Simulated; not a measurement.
**A computed series for BaTe: response to strain**

Take BaTe in the rock salt structure (space group Fm-3m, No. 225; a = 7.064 Å) as the base. Axes: x, y, z lie along the cube axes.

Strains are applied to the cell and any free atomic positions relax.

All numbers come from PBE/PAW, no spin-orbit coupling.

Candidates:
(a) uniaxial strain ε_zz = −1.50 %
(b) uniaxial strain ε_zz = −1.00 %
(c) uniaxial strain ε_zz = −3.00 %

Notes on the quantities. energy relative to the base: free energy F.

Order them by energy relative to the base, lowest first.

(b) uniaxial strain ε_zz = −1.00 % (+1.0 meV/atom), (a) uniaxial strain ε_zz = −1.50 % (+2.2 meV/atom), (c) uniaxial strain ε_zz = −3.00 % (+9.5 meV/atom)

Stability against distortions was not tested.
